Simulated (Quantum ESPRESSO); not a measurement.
A self-consistent single point of MgB2 (P6/mmm, 3 atoms in the cell) with Quantum ESPRESSO

Method: PBE, SSSP 1.1.2 efficiency (PBE) pseudopotentials (plane waves; Quantum ESPRESSO 7.5).

Input as run:

```fortran
&CONTROL
  calculation = 'scf',
  prefix = 'run',
  outdir = './tmp',
  pseudo_dir = './',
  tprnfor = .true.,
  tstress = .true.,
/
&SYSTEM
  ibrav = 0,
  nat = 3,
  ntyp = 2,
  ecutwfc = 40,
  ecutrho = 320,
  occupations = 'smearing',
  smearing = 'fermi-dirac',
  degauss = 0.0073499,
/
&ELECTRONS
  conv_thr = 1.0d-8,
  mixing_beta = 0.7,
/
ATOMIC_SPECIES
Mg    24.3050  Mg.pbe-n-kjpaw_psl.0.3.0.UPF
B     10.8100  b_pbe_v1.4.uspp.F.UPF
ATOMIC_POSITIONS {angstrom}
Mg    0.0000000000    0.0000000000    0.0000000000
B     1.4986084819    0.8652220104    1.7227615000
B     0.0000000000    1.7304440209    1.7227615000
K_POINTS {automatic}
13 13 10  0 0 0
CELL_PARAMETERS {angstrom}
   2.9972169638     0.0000000000     0.0000000000
  -1.4986084819     2.5956660313     0.0000000000
   0.0000000000     0.0000000000     3.4455230000
```

Log, with long lists cut:

```
     file Mg.pbe-n-kjpaw_psl.0.3.0.UPF: wavefunction(s)  3S renormalized
     Message from routine setup:
     using ibrav=0 with symmetry is DISCOURAGED, use correct ibrav instead
     G-vector sticks info
     --------------------
     sticks:   dense  smooth     PW     G-vecs:    dense   smooth      PW
     Sum         703     361    121                17491     6195    1131

     bravais-lattice index     =            0
     lattice parameter (alat)  =       5.6639  a.u.
     unit-cell volume          =     180.8917 (a.u.)^3
     number of atoms/cell      =            3
     number of atomic types    =            2
     number of electrons       =         8.00
     number of Kohn-Sham states=            8
     kinetic-energy cutoff     =      40.0000  Ry
     charge density cutoff     =     320.0000  Ry
     scf convergence threshold =      1.0E-08
     mixing beta               =       0.7000
     number of iterations used =            8  plain     mixing
     Exchange-correlation=  SLA  PW   PBX  PBC
                           (   1   4   3   4   0   0   0)

     crystal axes: (cart. coord. in units of alat)
               a(1) = (   1.000000   0.000000   0.000000 )
               a(2) = (  -0.500000   0.866025   0.000000 )
               a(3) = (   0.000000   0.000000   1.149574 )

     reciprocal axes: (cart. coord. in units 2 pi/alat)
               b(1) = (  1.000000  0.577350 -0.000000 )
               b(2) = (  0.000000  1.154701  0.000000 )
               b(3) = (  0.000000 -0.000000  0.869887 )

     ./Mg.pbe-n-kjpaw_psl.0.3.0.UPF
     Pseudo is Projector augmented-wave + core cor, Zval =  2.0
     Shape of augmentation charge: PSQ
     Using radial grid of 1129 points,  4 beta functions with:
     Q(r) pseudized with 0 coefficients

     ./b_pbe_v1.4.uspp.F.UPF
     Pseudo is Ultrasoft + core correction, Zval =  3.0
     Using radial grid of  781 points,  4 beta functions with:
     Q(r) pseudized with  8 coefficients,  rinner =    1.100   1.100   1.100

     atomic species   valence    mass     pseudopotential
     Mg                2.00    24.30500     Mg( 1.00)
     B                 3.00    10.81000     B ( 1.00)

     24 Sym. Ops., with inversion, found

   Cartesian axes

     site n.     atom                  positions (alat units)
         1        Mg     tau(   1) = (   0.0000000   0.0000000   0.0000000  )
         2        B      tau(   2) = (   0.5000000   0.2886751   0.5747871  )
         3        B      tau(   3) = (   0.0000000   0.5773503   0.5747871  )

     number of k points=   126  Fermi-Dirac smearing, width (Ry)=  0.0073

     Number of k-points >= 100: set verbosity='high' to print them.

     Dense  grid:    17491 G-vectors     FFT dimensions: (  36,  36,  40)

     Smooth grid:     6195 G-vectors     FFT dimensions: (  24,  24,  27)

     Initial potential from superposition of free atoms

     starting charge       7.9985, renormalised to       8.0000

     Self-consistent Calculation

     iteration #  1     ecut=    40.00 Ry     beta= 0.70
     Davidson diagonalization with overlap
     ethr =  1.00E-02,  avg # of iterations =  3.1

     total energy              =     -46.32921590 Ry
     estimated scf accuracy    <       0.34168593 Ry

     iteration #  2     ecut=    40.00 Ry     beta= 0.70
     Davidson diagonalization with overlap
     ethr =  4.27E-03,  avg # of iterations =  2.1

     total energy              =     -46.41685815 Ry
     estimated scf accuracy    <       0.05647609 Ry

     iteration #  3     ecut=    40.00 Ry     beta= 0.70
     Davidson diagonalization with overlap
     ethr =  7.06E-04,  avg # of iterations =  1.8

     total energy              =     -46.42846330 Ry
     estimated scf accuracy    <       0.00040837 Ry

   [... 2 blocks of this kind left out ...]

     iteration #  6     ecut=    40.00 Ry     beta= 0.70
     Davidson diagonalization with overlap
     ethr =  8.08E-09,  avg # of iterations =  3.5

     total energy              =     -46.42901602 Ry
     estimated scf accuracy    <       0.00000003 Ry

     iteration #  7     ecut=    40.00 Ry     beta= 0.70
     Davidson diagonalization with overlap
     ethr =  3.56E-10,  avg # of iterations =  3.1

     End of self-consistent calculation

     Number of k-points >= 100: set verbosity='high' to print the bands.

     the Fermi energy is     8.3371 ev

!    total energy              =     -46.42901603 Ry
     estimated scf accuracy    <          6.7E-10 Ry
     smearing contrib. (-TS)   =      -0.00157146 Ry
     internal energy E=F+TS    =     -46.42744457 Ry

     The total energy is F=E-TS. E is the sum of the following terms:
     one-electron contribution =       5.49960215 Ry
     hartree contribution      =       1.93153979 Ry
     xc contribution           =      -7.78321527 Ry
     ewald contribution        =     -14.76336909 Ry
     one-center paw contrib.   =     -31.31200215 Ry

     convergence has been achieved in   7 iterations

     Forces acting on atoms (cartesian axes, Ry/au):

     atom    1 type  1   force =     0.00000000   -0.00000000   -0.00000000
   [... zero for the other atoms too ...]

     Total force =     0.000000     Total SCF correction =     0.000000

          total   stress  (Ry/bohr**3)                   (kbar)     P=      126.05
   0.00098106   0.00000000   0.00000000          144.32        0.00        0.00
   0.00000000   0.00098106   0.00000000            0.00      144.32        0.00
   0.00000000   0.00000000   0.00060840            0.00        0.00       89.50

   JOB DONE.
```

The run converged in 7 iterations.

The starting cell comes from a database of computed structures (which also holds hypothetical and non-ambient phases and stackings), without a prior relaxation at this level. Its lattice was rescaled by a random factor within 2.5 % of one. With a pressure of about 13 GPa the cell is away from its equilibrium volume at this level.
